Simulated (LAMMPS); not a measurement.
Similar deposition runs with several potentials: 160 C and 160 Si atoms arriving one at a time, 3 ps apart with 0.2 eV each, on 916 to 937 Å² of the (001) face of SiC (zinc blende) held at 400 K.

Interatomic potentials used:
- SiC.gw: classical MD, pair style gw, file SiC.gw (LAMMPS)
- SiCGe.tersoff-Si(D)-C: classical MD, pair style tersoff, file SiCGe.tersoff (SiCGe.tersoff-Si(D)-C) (LAMMPS); Tersoff, Phys Rev B, 39, 5566 (1989)
- SiC_1994.tersoff: classical MD, pair style tersoff, file SiC_1994.tersoff (LAMMPS); Tersoff, Phys Rev B, 49, 16349 (1994)
- SiC_Erhart-Albe.tersoff: classical MD, pair style tersoff, file SiC_Erhart-Albe.tersoff (LAMMPS); Erhart and Albe, Phys Rev B, 71, 035211 (2005)

| potential | height | film | roughness | mean coordination inside the film |
|---|---|---|---|---|
| SiC.gw | 6.2 Å | disordered | 2.9 Å | 3.62 |
| SiCGe.tersoff-Si(D)-C | 5.9 Å | disordered | 1.4 Å | 2.85 |
| SiC_1994.tersoff | 5.3 Å | disordered | 1.7 Å | 3.64 |
| SiC_Erhart-Albe.tersoff | 6.2 Å | disordered | 1.6 Å | 2.48 |

Caution: growth rates of MD are many orders above those of real deposition.

Caution: the face is polar. The substrate ends in Si in the SiC_Erhart-Albe run and in C in the other three, so that row differs in its face as well as its potential.

Caution: coordination counts neighbours within 2.3 Å, which is shorter than a normal Si–Si bond, so many Si–Si bonds in the film are left out.
